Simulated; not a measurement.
Consider these faces of beta Ga2O3, relaxed from ideal cuts in 1x1 cells, with only one termination tried for each face (another termination could be lower): (001), (100), (101), (110), (111).

The numbers are results of PBE (plane waves to 420 eV, PAW), not measurements.

Q: Put the candidates in order of surface energy, lowest first, for PBE.

A: (100) (0.47 J/m²), (111) (1.21 J/m²), (110) (1.33 J/m²), (101) (1.59 J/m²), (001) (1.63 J/m²)
